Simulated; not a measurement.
## The (111) surface of monoclinic ZrO2 in its 1x1 cell (cut with top plane 2 O, bottom plane 2 O), relaxed from an ideal cut (the real face may reconstruct), outermost plane spacing 0.17 Å in the ideal cut (one of several cuts of this face), with 2 Zr a cell over the bulk's ratio

The numbers are results of PBE (plane waves to 420 eV, PAW), not measurements.

Set-up: 56 atoms, O36Zr20, 12.8 Å thick at the start; mesh 4x4x1; 0.025 eV smearing; dipole correction on; all atoms relaxed; held to the start's symmetry, so lower structures may exist; no spin, no spin-orbit, no U.

The ionisation potential (bulk valence edge below the top vacuum level) is 7.01 eV and the electron affinity (the ionisation potential less the bulk band gap) comes out as 3.37 eV. The gap of the slab on its k-mesh is 0.32 eV and the highest filled level below the top vacuum level comes out as 3.53 eV. The energy released by relaxation is 1.11 eV and the cost comes out as about 40 core-minutes (a rough figure).
